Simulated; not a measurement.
The parent structure is NaCl in the rock salt structure (space group Fm-3m, No. 225).

```yaml
crystal:
  lattice:
    - [0.00000, 2.84777, 2.84777]
    - [2.84777, 0.00000, 2.84777]
    - [2.84777, 2.84777, 0.00000]
  atoms:
    - { symbol: Na, position: [0.00000, 0.00000, 0.00000] }
    - { symbol: Cl, position: [0.50000, 0.50000, 0.50000] }
```

Cartesian axes are those of the cell as printed.

Level of theory: PBE (PAW; 420 eV plane waves; no spin-orbit coupling).

One thing is altered: every lattice vector is shortened by 0.50 %; the atoms relax in the strained cell.

**Question.** Predict the stress tensor and what it implies for the stiffness.

**Answer.** Stress of the strained cell less that of the base (GPa, compression positive):
```
   0.37    0.00    0.00
   0.00    0.37    0.00
   0.00    0.00    0.37
```

Then B = −ΔP/(ΔV/V₀) with ΔV/V₀ = -0.0149 gives secant stiffness values (nonlinear terms included at this strain): B ≈ 25 GPa.

Stability against distortions was not tested.
